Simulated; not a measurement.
Start from SnO$_{2}$ in the rutile structure (space group P4_2/mnm, No. 136; a = 4.769 Å, c = 3.212 Å). Axes: x, y, z lie along a, b, c of the conventional cell.

Method: Kohn–Sham DFT with the PBEsol functional, run with PAW and 420 eV plane waves, spin-orbit coupling left out.

It is then changed as follows: tensor shear ε_xz = +1.33 % (engineering shear γ = 0.0266), atoms relaxed at fixed cell.

Problem. Predict the stress tensor and what it implies for the stiffness.

Solution. Stress of the strained cell less that of the base (GPa, compression positive):
```
   0.07    0.00   -2.38
   0.00    0.07    0.00
  -2.38    0.00    0.01
```

Then −Δσ/γ with γ = 2ε = 0.0266 gives secant stiffness values (nonlinear terms included at this strain): C55 ≈ 89 GPa.

No phonon test of stability was made.
